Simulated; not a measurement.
A working input for a (100) slab of HgS (cut from a parent of space group no. 154; 18 atoms in the cell) (DFT, PBE, plane waves, PAW files):

Input:
```yaml
# HgS
crystal:
  lattice:
    - [4.421849, 0.000000, 0.000000]
    - [0.000000, 9.726099, 0.000000]
    - [0.000000, 0.000000, 24.584500]
  atoms:
    - { symbol: Hg, position_ang: [0.350175, 6.484069, 6.999994] }
    - { symbol: Hg, position_ang: [4.163246, 3.242030, 9.910307] }
    - { symbol: Hg, position_ang: [2.561100, 0.000000, 8.983496] }
    - { symbol: Hg, position_ang: [2.561100, 6.484069, 10.837192] }
    - { symbol: Hg, position_ang: [1.952322, 3.242030, 13.747407] }
    - { symbol: Hg, position_ang: [0.350175, 0.000000, 12.820595] }
    - { symbol: Hg, position_ang: [0.350175, 6.484069, 14.674291] }
    - { symbol: Hg, position_ang: [4.163246, 3.242030, 17.584506] }
    - { symbol: Hg, position_ang: [2.561100, 0.000000, 16.657695] }
    - { symbol: S, position_ang: [4.104458, 1.621020, 8.158612] }
    - { symbol: S, position_ang: [1.076530, 8.105079, 9.910307] }
    - { symbol: S, position_ang: [1.893533, 4.863049, 7.824902] }
    - { symbol: S, position_ang: [1.893533, 1.621020, 11.995712] }
    - { symbol: S, position_ang: [3.287455, 8.105079, 13.747407] }
    - { symbol: S, position_ang: [4.104458, 4.863049, 11.662002] }
    - { symbol: S, position_ang: [4.104458, 1.621020, 15.832811] }
    - { symbol: S, position_ang: [1.076530, 8.105079, 17.584506] }
    - { symbol: S, position_ang: [1.893533, 4.863049, 15.499101] }
basis:
  ecutwfc: 420.0
kpoints:
  mp_grid: { grid: [4, 2, 1] }
hamiltonian:
  xc: pbe
  pseudopotentials: { paw: { folder: ./paw }, kind: paw }
efield:
  axis: 3
  dipole_correction: true
scf:
  occupations: { method: cold, width: 0.2 }
output:
  forces: true
  eigenvalues: true
```

The run converged in 20 iterations: free energy E − TS (on the zero of these files) -132456.3248 eV; largest force (vector length) 1.044 eV/Å. Each of these slips is then made, one at a time:

(1)
```diff
+  max_iter: 40
+  convergence: { dr2_threshold: 1.0e-22 eV }
```

(2)
fractional positions typed under position_ang

### Question
How does each altered input end?

### Answer

(1) A threshold far tighter than needed, beside a limit on iterations. The run ended unconverged after 40 iterations.
```
did not converge after 40 iterations: dr2 = 3.51e-19 (threshold 1.00e-22), under the density mixer `msr1`, which `scf.mixing.algorithm: auto` chose by the deck's other keys (type `scf.mixing.algorithm: msr1` to keep it); raise `scf.max_iter`, which need not help a stalled SCF, or adjust the mixing (`scf.mixing`) or, under a smearing, its width (`sc [...]
```

(2) Fractional and Cartesian coordinates mixed up. The run ended without a result after 17 iterations.
```
refused after 17 iterations: one_centre_occupation = 1.77e1 (threshold 2.00e0); read on the Hg atom at site 6 (counted from 0), in its partial waves of l = 2. The loop had accepted its state. The figure is how many electrons the atom's PAW partial-wave expansion lays in one spin orbital inside its sphere. Of a state that the partial waves describe, [...]
```

The starting cell comes from a database of computed structures (which also holds hypothetical and non-ambient phases and stackings), without a prior relaxation at this level. The slab is cut from that crystal, and its faces are unrelaxed. Its lattice was rescaled in the plane by a random factor within 2.5 % of one. Spin polarisation is off, though cut faces can carry moments. In the base run, forces exceed 1 eV/Å.

Left out of this page: 3 runs of the series outside the window shown, repeating another row's setting, or not comparable; 1 run of the series stopped by limits of time or memory.
